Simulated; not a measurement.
**MoTe2 under a change: tensor shear ε_yz = −0.45 %**

Take MoTe2 in the 2H-MoS2 type structure (space group P6_3/mmc, No. 194; a = 3.497 Å, c = 13.696 Å; layered, stacked along the Cartesian z axis) as the base. Axes: x lies along a and z along c of the hexagonal cell.

It is then changed as follows: tensor shear ε_yz = −0.45 % (engineering shear γ = -0.0090), atoms relaxed at fixed cell.

Level of theory: PBE-D3(BJ) (PAW, no spin-orbit coupling). Settings: 11×11×3 k-points, 0.05 eV Fermi–Dirac smearing.

| quantity | base | changed | shift |
|---|---|---|---|
| volume per atom | 24.17 Å³ | 24.17 Å³ | 0.00 Å³ |
| space group | P6_3/mmc (No. 194) | C2/m (No. 12) | – |
| energy relative to the base (free energy F) | 0 meV/atom | +0.2 meV/atom | +0.2 meV/atom |
| pressure (mean of the normal stresses, compression positive) | 0.00 GPa | 0.00 GPa | 0.00 GPa |
| band gap | 0.60 eV | 0.60 eV | 0.00 eV |
| gap character | – | indirect, Γ → Γ–C (56 % along) | – |
| smallest direct gap | 1.03 eV | 1.03 eV | 0.00 eV |
| electron mass | – | 0.35 mₑ along x, 0.65 mₑ along y, 0.41 mₑ along z (off the special points) | – |
| valence-band top at Γ (three highest levels, from the VBM) | 0.00, -0.18, -1.01 eV | 0.00, -0.18, -1.01 eV | – |
| largest internal atomic displacement | – | 0.015 Å | – |
| stress (xx, yy, zz, yz, xz, xy; compression positive) | – | (0.00, 0.00, 0.00, 0.29, 0.00, 0.00) GPa | – |

Final structure:

```
CELL_PARAMETERS angstrom
      3.49661     0.00000     0.00000
     -1.74831     3.02815    -0.01363
      0.00000    -0.06163    13.69583
ATOMIC_POSITIONS crystal
  Mo 0.33348 0.66697 0.75000
  Mo 0.66652 0.33303 0.25000
  Te 0.33091 0.66182 0.11732
  Te 0.66454 0.32907 0.61731
  Te 0.66909 0.33818 0.88268
  Te 0.33546 0.67093 0.38269
```

Spin-orbit coupling, missing from the scalar runs, can matter with Te. The cells carry an imposed strain or load. Effective masses come from finite differences of ±0.01 Å⁻¹. No phonon test of stability was made. The D3 term's C6 switches between coordination references near this geometry, which can add small steps to energies. k-point labels follow each cell's own Brillouin zone.
